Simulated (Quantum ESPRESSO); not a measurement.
Input and output of a self-consistent single point for Sr₂RuN₂ (Immm, 5 atoms in the cell) (Quantum ESPRESSO).

Method of the run: PBEsol, GBRV 1.5 ultrasoft (PBESOL) pseudopotentials (plane waves; Quantum ESPRESSO).

```
CELL_PARAMETERS angstrom
      1.96259     1.97176     6.35030
     -1.96259     1.97176     6.35030
     -1.96259    -1.97176     6.35030
ATOMIC_POSITIONS crystal
  Sr 0.14225 0.00000 0.14225
  Sr 0.85775 0.00000 0.85775
  Ru 0.50000 0.00000 0.50000
  N  0.64450 0.00000 0.64450
  N  0.35550 0.00000 0.35550
```

Reference input (self-consistent single point, DFT, PBEsol, plane waves, GBRV 1.5 ultrasoft (PBESOL) pseudopotentials): ecutwfc = 40 Ry; ecutrho = 320 Ry; occupations = smearing; smearing = fd; degauss = 0.0073499 Ry; potentials = {Sr: sr_pbesol_v1.uspp.F.UPF, Ru: ru_pbesol_v1.2.uspp.F.UPF, N: n_pbesol_v1.2.uspp.F.UPF}; K_POINTS = automatic 7 7 7 0 0 0; conv_thr = 1e-10 Ry. This run's input differs from it in these lines:

```diff
@@ -15,4 +15,4 @@
    ntyp = 3
-   ecutwfc = 40
-   ecutrho = 320
+   ecutwfc = 16
+   ecutrho = 128
    occupations = 'smearing'
```

Output, abridged:

```
     Self-consistent Calculation

     iteration #  1     ecut=    16.00 Ry     beta= 0.70

     negative rho (up, down):  1.873E-01 0.000E+00

     total energy              =    -370.90109472 Ry
     estimated scf accuracy    <       2.48627036 Ry

     iteration #  2     ecut=    16.00 Ry     beta= 0.70

     negative rho (up, down):  1.825E-01 0.000E+00

     total energy              =    -370.50041052 Ry
     estimated scf accuracy    <       8.91343851 Ry

     iteration #  3     ecut=    16.00 Ry     beta= 0.70

     negative rho (up, down):  1.839E-01 0.000E+00

     total energy              =    -371.79137964 Ry
     estimated scf accuracy    <       1.06468403 Ry

   [... 8 blocks of this kind left out ...]

     iteration # 12     ecut=    16.00 Ry     beta= 0.70

     negative rho (up, down):  1.852E-01 0.000E+00

     total energy              =    -371.99749936 Ry
     estimated scf accuracy    <          4.1E-10 Ry

     iteration # 13     ecut=    16.00 Ry     beta= 0.70

     negative rho (up, down):  1.852E-01 0.000E+00
     End of self-consistent calculation

     the Fermi energy is    10.2357 ev

!    total energy              =    -371.99749936 Ry
     estimated scf accuracy    <          8.1E-11 Ry
     smearing contrib. (-TS)   =      -0.00387929 Ry
     internal energy E=F+TS    =    -371.99362007 Ry

     convergence has been achieved in  13 iterations

     negative rho (up, down):  1.852E-01 0.000E+00

     Forces acting on atoms (cartesian axes, Ry/au):

     atom    1 type  1   force =    -0.00000000    0.00000000   -0.01599366
     atom    2 type  1   force =     0.00000000    0.00000000    0.01599366
     atom    3 type  2   force =     0.00000000    0.00000000    0.00000000
     atom    4 type  3   force =     0.00000000    0.00000000    0.05047019
     atom    5 type  3   force =     0.00000000    0.00000000   -0.05047019

     Total force =     0.074874     Total SCF correction =     0.000029

     negative rho (up, down):  1.852E-01 0.000E+00
          total   stress  (Ry/bohr**3)                   (kbar)     P=    -1936.32
  -0.01363721   0.00000000   0.00000000        -2006.10        0.00        0.00
  -0.00000000  -0.01363723   0.00000000           -0.00    -2006.11        0.00
   0.00000000   0.00000000  -0.01221405            0.00        0.00    -1796.75

   JOB DONE.
```

The run converged in 13 iterations. Against the reference run the free energy rises by 7.44 eV/atom, the pressure goes from -4.63 to -193.6 GPa and the largest force goes from 0.551 to 1.298 eV/Å.

The starting cell comes from a database of computed structures (which also holds hypothetical and non-ambient phases and stackings), without a prior relaxation at this level. Spin polarisation is off. At the lowered cutoff both the pressure and the forces carry the error of an incomplete plane-wave basis: the forces on the N atoms even point the opposite way to those at 40 Ry.

Cost on one core of a shared machine: roughly 70 s.
